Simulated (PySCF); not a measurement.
PySCF 2.14.0, CCSD(T) (frozen core)/cc-pvdz: Se(Cl)4 (Cl[Se](Cl)(Cl)Cl), 5 atoms. The geometry is a generated start, not checked to be a minimum at this level.

```json
{
  "task": "ccsd(t)",
  "basis": "cc-pvdz",
  "two_electron_scheme": "exact four-centre integrals",
  "frozen_core": "true",
  "mol.max_memory": "7000 MB",
  "mf.init_guess": "minao (default)",
  "mf.DIIS": "CDIIS (default)",
  "mf.diis_space": "8 (default)",
  "mf.conv_tol": "1e-09 (default)",
  "basis functions (reference run)": "99"
}
```

```xyz
5

Se    -0.0002    -0.0063     0.5272
Cl     1.0553    -1.3248    -0.7582
Cl     1.8188     1.4446     0.5055
Cl    -1.0428     1.3283    -0.7477
Cl    -1.8311    -1.4418     0.4733
```
Charge 0, spin multiplicity 1.

Yardstick: the run with mycc.conv_tol = 1e-09 Hartree, mycc.conv_tol_normt = 1e-07, which is not proven converged either. Each setting ran once; only counts and results are compared.

Settings tried, all else as in the reference:
- mycc.conv_tol = 1e-05 Hartree, mycc.conv_tol_normt = 0.0001
- mycc.conv_tol = 1e-07 (default), mycc.conv_tol_normt = 1e-05 (default)
- mycc.conv_tol = 0.0001 Hartree, mycc.conv_tol_normt = 0.001
- mycc.conv_tol = 0.001 Hartree, mycc.conv_tol_normt = 0.01

**Question.** Sort the settings: which keep to the reference within 0.10 meV/atom in energy, and which don't?

**Answer.** Within it: mycc.conv_tol = 1e-07 (default), mycc.conv_tol_normt = 1e-05 (default); mycc.conv_tol = 1e-05 Hartree, mycc.conv_tol_normt = 0.0001. Outside: mycc.conv_tol = 0.0001 Hartree, mycc.conv_tol_normt = 0.001; mycc.conv_tol = 0.001 Hartree, mycc.conv_tol_normt = 0.01.

```csv
setting,CCSD iterations,energy against the reference
the reference,18,—
"mycc.conv_tol = 1e-07 (default), mycc.conv_tol_normt = 1e-05 (default)",14,under 0.001 meV/atom
"mycc.conv_tol = 1e-05 Hartree, mycc.conv_tol_normt = 0.0001",10,−0.015 meV/atom
"mycc.conv_tol = 0.0001 Hartree, mycc.conv_tol_normt = 0.001",7,+0.21 meV/atom
"mycc.conv_tol = 0.001 Hartree, mycc.conv_tol_normt = 0.01",5,−1.2 meV/atom
```

Total energies are compared; such shifts often cancel in part in energy differences. The tolerance is a choice made for this comparison.
